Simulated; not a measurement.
**SrHfO3/LaScO3 cubic perovskite (001) superlattice Hf5La4Sc3Sr4O24 on LaScO3, with like interfaces (SrHfO3 and LaScO3 held in this type, which need not be the stable form; untilted and non-polar, as the cell's symmetry holds it, where a distortion can lie lower)**

A (001) superlattice of 4 unit cells of SrHfO3 and 4 of LaScO3 (both in the cubic perovskite type), in-plane lattice that of LaScO3; the last plane of LaScO3 is replaced by that of SrHfO3, so both interfaces are alike; the cell holds Sr4O24Hf5La4Sc3 (SrHfO3 and LaScO3 held in this type, which need not be the stable form; untilted and non-polar, as the cell's symmetry holds it, where a distortion can lie lower).

Level of theory: PBE (plane waves to 420 eV, PAW). No spin–orbit coupling. Its k-point mesh 9×9×1, Fermi–Dirac width 0.05 eV.

The period is 33.36 Å, the in-plane lattice vector comes out as 4.071 Å and the strain of bulk SrHfO3 held on this lattice, in plane and along the normal is -1.92 %, then +0.89 %. The PBE gap of the superlattice by band count is none or nearly none, so that it is metallic: the planes of LaScO3 are charged, and with four LaO planes to three ScO2 planes the cell holds one electron more than its closed-shell ions take up, which dopes it. The band offsets are not given, since the middle of a layer isn't like its bulk (the averaged potential bends, or planes rumple or pair).

```yaml
crystal:
  lattice:
    - [4.07074, 0.00000, 0.00000]
    - [0.00000, 4.07074, 0.00000]
    - [0.00000, 0.00000, 33.35891]
  atoms:
    - { symbol: Sr, position: [0.00000, 0.00000, 0.06433] }
    - { symbol: O, position: [0.50000, 0.50000, 0.06443] }
    - { symbol: Hf, position: [0.50000, 0.50000, 0.12717] }
    - { symbol: O, position: [0.50000, 0.00000, 0.12715] }
    - { symbol: O, position: [0.00000, 0.50000, 0.12715] }
    - { symbol: Sr, position: [0.00000, 0.00000, 0.18993] }
    - { symbol: O, position: [0.50000, 0.50000, 0.18994] }
    - { symbol: Hf, position: [0.50000, 0.50000, 0.25270] }
    - { symbol: O, position: [0.50000, 0.00000, 0.25270] }
    - { symbol: O, position: [0.00000, 0.50000, 0.25270] }
    - { symbol: Sr, position: [0.00000, 0.00000, 0.31546] }
    - { symbol: O, position: [0.50000, 0.50000, 0.31545] }
    - { symbol: Hf, position: [0.50000, 0.50000, 0.37822] }
    - { symbol: O, position: [0.50000, 0.00000, 0.37824] }
    - { symbol: O, position: [0.00000, 0.50000, 0.37824] }
    - { symbol: Sr, position: [0.00000, 0.00000, 0.44106] }
    - { symbol: O, position: [0.50000, 0.50000, 0.44097] }
    - { symbol: Hf, position: [0.50000, 0.50000, 0.50397] }
    - { symbol: O, position: [0.50000, 0.00000, 0.50450] }
    - { symbol: O, position: [0.00000, 0.50000, 0.50450] }
    - { symbol: La, position: [0.00000, 0.00000, 0.57393] }
    - { symbol: O, position: [0.50000, 0.50000, 0.56556] }
    - { symbol: Sc, position: [0.50000, 0.50000, 0.62907] }
    - { symbol: O, position: [0.50000, 0.00000, 0.62277] }
    - { symbol: O, position: [0.00000, 0.50000, 0.62277] }
    - { symbol: La, position: [0.00000, 0.00000, 0.69716] }
    - { symbol: O, position: [0.50000, 0.50000, 0.69056] }
    - { symbol: Sc, position: [0.50000, 0.50000, 0.75270] }
    - { symbol: O, position: [0.50000, 0.00000, 0.75270] }
    - { symbol: O, position: [0.00000, 0.50000, 0.75270] }
    - { symbol: La, position: [0.00000, 0.00000, 0.80823] }
    - { symbol: O, position: [0.50000, 0.50000, 0.81484] }
    - { symbol: Sc, position: [0.50000, 0.50000, 0.87632] }
    - { symbol: O, position: [0.50000, 0.00000, 0.88262] }
    - { symbol: O, position: [0.00000, 0.50000, 0.88262] }
    - { symbol: La, position: [0.00000, 0.00000, 0.93147] }
    - { symbol: O, position: [0.50000, 0.50000, 0.93983] }
    - { symbol: Hf, position: [0.50000, 0.50000, 0.00142] }
    - { symbol: O, position: [0.50000, 0.00000, 0.00090] }
    - { symbol: O, position: [0.00000, 0.50000, 0.00090] }
```
